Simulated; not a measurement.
A bare CoAl wire along [100], square section, 8 atoms a period, relaxed period 2.578 Å, atoms relaxed at each strain.

```
strain  energy (meV a period)  axial force (nN)
------  ---------------------  ----------------
-0.015                  +18.6             -1.59
+0.015                  +17.3             +1.40
```

Computed with PBE (plane waves to 420 eV, PAW). Mesh 1×1×22. No spin polarisation, so a magnetic state wasn't tested. Periodic along z alone, with about 11 Å of vacuum beside it. An idealised model, cut from the bulk lattice. Only distortions within the start's symmetry and period were free. Buckling under compression is shut out by symmetry and the short period. Energies are free energies at a Fermi–Dirac width of 0.05 eV, from the unstrained cell.

Largest distance between nuclei across the axis 6.1 Å.

Task: Work out the axial stiffness dF/dε in two ways, and what it means for a modulus.

Result: From the forces: (+1.40 − (-1.59))/0.030 = 99.7 nN. From the energies: (E₊ + E₋)/(ε² c) = 0.0359 eV/(0.015² × 2.578 Å) = 61.89 eV/Å = 99.2 nN. The two agree to within 1 %. A modulus needs an area, which is a convention at this size: a disc as wide as the nuclei (6.1 Å) gives 341 GPa, one 2.5 Å wider 172 GPa.
